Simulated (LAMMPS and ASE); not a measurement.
Interatomic potentials scored against PBE, large cores on Se, Te, I, Au, Hg on 6 thermal frames of a melt or glass made from Au (fcc), 32 atoms, from CHGNet MD at 1670 K and 0 GPa (started from the melt; by its diffusion the run was liquid).

Reference: DFT, PBE, plane waves, the unnamed code's default PAW set, large cores on Se, Te, I, Au, Hg, run with the unnamed code at one k-point, whose own sampling error enters the misses (most for metals); rms force 0.98 eV/Å, static pressure -0.7 GPa, which carries the basis error of a finite cutoff. Potentials ran in LAMMPS and ASE. The frames were drawn by MD with CHGNet 0.3.0, so they lie where that potential goes, which can favour it. The MPtrj networks were trained on PBE and PBE+U, and their training set holds relaxations of crystals, many of these compositions among them. Potentials trained on another functional, or fitted to measurement, also carry the gap between that and the reference.

- SevenNet-l3i5: SevenNet-l3i5, trained on MPtrj
- fitted Lennard-Jones: Lennard-Jones 12-6 pair potential, with sigma and epsilon fitted to these very forces
- EAM-type universal-3 set of Foiles, Baskes and Daw: classical MD, LAMMPS pair style eam, the elements' _u3.eam files (universal-3 set of Foiles, Baskes and Daw)
- CHGNet r2SCAN: CHGNet transfer-learned on r2SCAN data
- MEAM library.meam-Au: classical MD, LAMMPS pair style meam, file library.meam (library.meam-Au)
- CHGNet 0.3.0: CHGNet 0.3.0, trained on MPtrj (PBE and PBE+U)
- SevenNet-0: SevenNet-0, trained on MPtrj
- EMT: effective-medium theory as shipped with ASE

Question: Which of these can stand in for the reference forces here, and which do worse than predicting no force at all?

Answer: Best of all: SevenNet-0, 12 % of the rms force. Best of those that run as cheap classical or fitted potentials: fitted Lennard-Jones, 20 %. Within 20 %: SevenNet-l3i5, fitted Lennard-Jones, SevenNet-0. Worse than zero force: none. All, as per cent of the rms force: SevenNet-0 12, SevenNet-l3i5 13, fitted Lennard-Jones 20, CHGNet 0.3.0 30, EMT 61, CHGNet r2SCAN 62, EAM-type universal-3 set of Foiles, Baskes and Daw 72, MEAM library.meam-Au 92.

Caution: the potential MEAM library.meam-Au is a first-neighbour MEAM set with a 4 Å cutoff, used here without a parameter file and away from the static properties it was fitted to.
